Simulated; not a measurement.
Start of a relaxation of (CaO)6/(CdO)6 rock salt (001) superlattice on CaO +3.0%:

```
CELL_PARAMETERS angstrom
      3.51868     0.00000     0.00000
      0.00000     3.51868     0.00000
      0.00000     0.00000    28.07324
ATOMIC_POSITIONS crystal
  Ca 0.00000 0.00000 0.00000
  O  0.50000 0.50000 0.00000
  Ca 0.50000 0.50000 0.08424
  O  0.00000 0.00000 0.08424
  Ca 0.00000 0.00000 0.16848
  O  0.50000 0.50000 0.16848
  Ca 0.50000 0.50000 0.25272
  O  0.00000 0.00000 0.25272
  Ca 0.00000 0.00000 0.33696
  O  0.50000 0.50000 0.33696
  Ca 0.50000 0.50000 0.42120
  O  0.00000 0.00000 0.42120
  Cd 0.00000 0.00000 0.50453
  O  0.50000 0.50000 0.50453
  Cd 0.50000 0.50000 0.58696
  O  0.00000 0.00000 0.58696
  Cd 0.00000 0.00000 0.66939
  O  0.50000 0.50000 0.66939
  Cd 0.50000 0.50000 0.75181
  O  0.00000 0.00000 0.75181
  Cd 0.00000 0.00000 0.83424
  O  0.50000 0.50000 0.83424
  Cd 0.50000 0.50000 0.91667
  O  0.00000 0.00000 0.91667
```

Level of theory: PBE (plane waves to 420 eV, PAW). Scalar-relativistic, without spin–orbit coupling. Its k-point mesh 9×9×1, Fermi–Dirac width 0.01 eV.

Held fixed: cell quantities a, b, angles; free forces relaxed under 0.02 eV/Å.

Task: What does it relax into, and how much energy is released?

Result: The energy falls by 0.049 eV, and the end has space group P4/nmm, which the start had and the run cannot lower.

```
CELL_PARAMETERS angstrom
      3.51868     0.00000     0.00000
      0.00000     3.51868     0.00000
      0.00000     0.00000    27.92815
ATOMIC_POSITIONS crystal
  Ca 0.00000 0.00000 0.99702
  O  0.50000 0.50000 0.99878
  Ca 0.50000 0.50000 0.08306
  O  0.00000 0.00000 0.08291
  Ca 0.00000 0.00000 0.16802
  O  0.50000 0.50000 0.16806
  Ca 0.50000 0.50000 0.25318
  O  0.00000 0.00000 0.25314
  Ca 0.00000 0.00000 0.33814
  O  0.50000 0.50000 0.33829
  Ca 0.50000 0.50000 0.42418
  O  0.00000 0.00000 0.42242
  Cd 0.00000 0.00000 0.50641
  O  0.50000 0.50000 0.50655
  Cd 0.50000 0.50000 0.58800
  O  0.00000 0.00000 0.58779
  Cd 0.00000 0.00000 0.66966
  O  0.50000 0.50000 0.66973
  Cd 0.50000 0.50000 0.75154
  O  0.00000 0.00000 0.75147
  Cd 0.00000 0.00000 0.83320
  O  0.50000 0.50000 0.83341
  Cd 0.50000 0.50000 0.91479
  O  0.00000 0.00000 0.91465
```
